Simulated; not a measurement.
Step 4 of a relaxation of a melt-quenched model of amorphous Si18Ba6O42. It is a model cell: composition and starting density were chosen by hand, and all elements were melted together.

```
CELL_PARAMETERS angstrom
      9.93788     0.10404    -0.02840
      0.10404    10.24522     0.06786
     -0.02840     0.06786    10.43792
ATOMIC_POSITIONS crystal
  Si 0.37357 0.68275 0.18783
  Si 0.55974 0.60629 0.98345
  Si 0.35821 0.41362 0.88847
  Si 0.09236 0.92997 0.63896
  Si 0.14498 0.62451 0.00390
  Si 0.84135 0.75781 0.69522
  Si 0.31768 0.96149 0.43004
  Si 0.00505 0.21316 0.59333
  Si 0.48122 0.21499 0.47535
  Si 0.48003 0.70968 0.45729
  Si 0.85201 0.56980 0.94024
  Si 0.31282 0.96601 0.15277
  Si 0.26564 0.38161 0.60285
  Si 0.47040 0.17333 0.02744
  Si 0.10383 0.91924 0.92662
  Si 0.78127 0.64500 0.43913
  Si 0.90162 0.36391 0.34368
  Si 0.66820 0.20962 0.22490
  Ba 0.71570 0.90891 0.02134
  Ba 0.98959 0.25188 0.96980
  Ba 0.47253 0.89445 0.73294
  Ba 0.76337 0.99268 0.45853
  Ba 0.70014 0.37759 0.67556
  Ba 0.10403 0.61866 0.39007
  O  0.15767 0.26218 0.57758
  O  0.85847 0.69520 0.84055
  O  0.58573 0.16005 0.58257
  O  0.13642 0.76079 0.92351
  O  0.47685 0.58396 0.11887
  O  0.73554 0.87713 0.69127
  O  0.95895 0.97938 0.95733
  O  0.53745 0.74499 0.91636
  O  0.50753 0.48348 0.89131
  O  0.39882 0.35025 0.51061
  O  0.19357 0.51814 0.58213
  O  0.99234 0.57428 0.02816
  O  0.40862 0.83327 0.14646
  O  0.46736 0.67177 0.60225
  O  0.04250 0.40180 0.28719
  O  0.80596 0.29792 0.23248
  O  0.52238 0.07086 0.92383
  O  0.40134 0.09607 0.15220
  O  0.90500 0.25925 0.46984
  O  0.21155 0.97848 0.03070
  O  0.32825 0.35410 0.74956
  O  0.99516 0.80390 0.64789
  O  0.92901 0.24123 0.72395
  O  0.62689 0.67859 0.39221
  O  0.23586 0.94921 0.29283
  O  0.01047 0.05046 0.56882
  O  0.81864 0.49258 0.40340
  O  0.22279 0.89852 0.54484
  O  0.79666 0.63669 0.60026
  O  0.45853 0.87502 0.44116
  O  0.15494 0.96634 0.78011
  O  0.23411 0.51345 0.93027
  O  0.36047 0.10939 0.45008
  O  0.59593 0.25553 0.08924
  O  0.35553 0.28712 0.98613
  O  0.21665 0.65280 0.14403
  O  0.57146 0.24752 0.34689
  O  0.37121 0.66000 0.34355
  O  0.83898 0.42958 0.87930
  O  0.71231 0.05750 0.22332
  O  0.71967 0.59762 0.03096
  O  0.87649 0.75567 0.38457
```

These are PBE, scalar-relativistic without spin-orbit coupling (plane waves to 420 eV, PAW) values and carry that method's errors. Sampling: the zone centre alone; Fermi-Dirac width 0.02 eV; no spin polarisation.

Problem. Predict the force on each atom.

Solution. 
```json
[
 {"atom": "Si1", "Fx": "-0.05", "Fy": "-0.06", "Fz": "0.04"},
 {"atom": "Si2", "Fx": "0.00", "Fy": "-0.08", "Fz": "-0.11"},
 {"atom": "Si3", "Fx": "0.03", "Fy": "0.04", "Fz": "0.05"},
 {"atom": "Si4", "Fx": "0.09", "Fy": "-0.21", "Fz": "-0.10"},
 {"atom": "Si5", "Fx": "0.05", "Fy": "0.00", "Fz": "-0.04"},
 {"atom": "Si6", "Fx": "0.03", "Fy": "0.08", "Fz": "0.13"},
 {"atom": "Si7", "Fx": "-0.06", "Fy": "-0.05", "Fz": "0.15"},
 {"atom": "Si8", "Fx": "-0.05", "Fy": "-0.02", "Fz": "-0.31"},
 {"atom": "Si9", "Fx": "0.07", "Fy": "-0.05", "Fz": "-0.01"},
 {"atom": "Si10", "Fx": "0.02", "Fy": "0.15", "Fz": "0.02"},
 {"atom": "Si11", "Fx": "0.03", "Fy": "-0.08", "Fz": "-0.04"},
 {"atom": "Si12", "Fx": "0.00", "Fy": "-0.04", "Fz": "0.07"},
 {"atom": "Si13", "Fx": "-0.14", "Fy": "0.00", "Fz": "-0.15"},
 {"atom": "Si14", "Fx": "0.05", "Fy": "0.06", "Fz": "0.02"},
 {"atom": "Si15", "Fx": "0.07", "Fy": "-0.15", "Fz": "-0.12"},
 {"atom": "Si16", "Fx": "0.01", "Fy": "0.01", "Fz": "-0.08"},
 {"atom": "Si17", "Fx": "0.06", "Fy": "-0.08", "Fz": "-0.20"},
 {"atom": "Si18", "Fx": "0.10", "Fy": "0.13", "Fz": "0.01"},
 {"atom": "Ba19", "Fx": "0.02", "Fy": "-0.02", "Fz": "-0.03"},
 {"atom": "Ba20", "Fx": "-0.05", "Fy": "0.00", "Fz": "-0.11"},
 {"atom": "Ba21", "Fx": "-0.02", "Fy": "0.07", "Fz": "0.02"},
 {"atom": "Ba22", "Fx": "0.01", "Fy": "0.02", "Fz": "0.07"},
 {"atom": "Ba23", "Fx": "0.04", "Fy": "-0.04", "Fz": "0.05"},
 {"atom": "Ba24", "Fx": "0.05", "Fy": "0.01", "Fz": "0.00"},
 {"atom": "O25", "Fx": "0.09", "Fy": "-0.13", "Fz": "0.26"},
 {"atom": "O26", "Fx": "-0.02", "Fy": "-0.05", "Fz": "-0.08"},
 {"atom": "O27", "Fx": "-0.05", "Fy": "0.05", "Fz": "0.04"},
 {"atom": "O28", "Fx": "-0.04", "Fy": "0.11", "Fz": "0.07"},
 {"atom": "O29", "Fx": "0.01", "Fy": "0.05", "Fz": "-0.05"},
 {"atom": "O30", "Fx": "0.03", "Fy": "-0.02", "Fz": "-0.11"},
 {"atom": "O31", "Fx": "-0.02", "Fy": "0.02", "Fz": "0.05"},
 {"atom": "O32", "Fx": "-0.04", "Fy": "0.02", "Fz": "0.05"},
 {"atom": "O33", "Fx": "-0.09", "Fy": "0.00", "Fz": "0.06"},
 {"atom": "O34", "Fx": "0.09", "Fy": "0.00", "Fz": "0.13"},
 {"atom": "O35", "Fx": "0.03", "Fy": "-0.04", "Fz": "0.08"},
 {"atom": "O36", "Fx": "-0.01", "Fy": "-0.05", "Fz": "0.05"},
 {"atom": "O37", "Fx": "0.00", "Fy": "0.00", "Fz": "0.02"},
 {"atom": "O38", "Fx": "-0.05", "Fy": "-0.03", "Fz": "-0.04"},
 {"atom": "O39", "Fx": "-0.02", "Fy": "0.01", "Fz": "0.03"},
 {"atom": "O40", "Fx": "-0.02", "Fy": "0.02", "Fz": "0.12"},
 {"atom": "O41", "Fx": "-0.03", "Fy": "-0.01", "Fz": "0.00"},
 {"atom": "O42", "Fx": "-0.05", "Fy": "0.01", "Fz": "-0.05"},
 {"atom": "O43", "Fx": "-0.03", "Fy": "0.00", "Fz": "0.05"},
 {"atom": "O44", "Fx": "-0.07", "Fy": "0.07", "Fz": "0.08"},
 {"atom": "O45", "Fx": "0.04", "Fy": "0.17", "Fz": "-0.07"},
 {"atom": "O46", "Fx": "0.00", "Fy": "0.11", "Fz": "0.05"},
 {"atom": "O47", "Fx": "0.06", "Fy": "0.01", "Fz": "0.12"},
 {"atom": "O48", "Fx": "-0.02", "Fy": "-0.06", "Fz": "0.07"},
 {"atom": "O49", "Fx": "0.11", "Fy": "0.07", "Fz": "-0.05"},
 {"atom": "O50", "Fx": "-0.06", "Fy": "0.13", "Fz": "0.07"},
 {"atom": "O51", "Fx": "-0.13", "Fy": "0.03", "Fz": "0.12"},
 {"atom": "O52", "Fx": "-0.09", "Fy": "0.16", "Fz": "0.00"},
 {"atom": "O53", "Fx": "-0.02", "Fy": "-0.11", "Fz": "-0.02"},
 {"atom": "O54", "Fx": "0.12", "Fy": "-0.09", "Fz": "-0.14"},
 {"atom": "O55", "Fx": "0.05", "Fy": "-0.03", "Fz": "0.00"},
 {"atom": "O56", "Fx": "0.00", "Fy": "-0.03", "Fz": "0.06"},
 {"atom": "O57", "Fx": "-0.06", "Fy": "0.03", "Fz": "-0.05"},
 {"atom": "O58", "Fx": "-0.03", "Fy": "-0.05", "Fz": "0.05"},
 {"atom": "O59", "Fx": "0.04", "Fy": "-0.09", "Fz": "-0.08"},
 {"atom": "O60", "Fx": "-0.02", "Fy": "-0.02", "Fz": "-0.02"},
 {"atom": "O61", "Fx": "-0.13", "Fy": "-0.07", "Fz": "-0.09"},
 {"atom": "O62", "Fx": "0.08", "Fy": "0.05", "Fz": "-0.04"},
 {"atom": "O63", "Fx": "-0.02", "Fy": "0.03", "Fz": "-0.05"},
 {"atom": "O64", "Fx": "-0.02", "Fy": "-0.07", "Fz": "-0.05"},
 {"atom": "O65", "Fx": "0.03", "Fy": "0.05", "Fz": "0.06"},
 {"atom": "O66", "Fx": "-0.02", "Fy": "0.08", "Fz": "-0.03"}
]
```
(forces in eV/Å)
